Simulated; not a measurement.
For Pd (model structure, started from the diamond type, Fd-3m, No. 227, 2 atoms in the cell), PBEsol (plane waves, PAW) gives:

```
Item                       Result
-------------------  ------------
lattice parameter a       5.685 Å
bulk modulus B0          83.4 GPa
cohesive energy      3.08 eV/atom
```

Question: What does r²SCAN (plane waves, PAW) give for the same quantities?

Answer: 
- lattice constant a: 5.737 Å (increases by 0.9 %)
- bulk modulus: 76.9 GPa (drops by 7.8 %)
- cohesive energy: 2.87 eV/atom (drops by 0.21 eV/atom)

Changes are worked out from the printed values.

Unless a cell is named, each level is at its own relaxed cell (PBEsol 22.96, r²SCAN 23.60 Å³/atom).

The crystal itself was run without spin with PBEsol, r²SCAN; a magnetic state was not tried in these runs.

Caveats: the bulk modulus is −V dP/dV from two relaxed cells at ±2 % in volume (PBEsol, r²SCAN). The program's density-functional and Hartree–Fock values are scalar-relativistic unless marked +SOC, with PAW data made under PBE.

A model structure was made by putting elements into a prototype or built by hand; it is no filed structure, need not be a known phase, and can be a saddle point held by its symmetry.
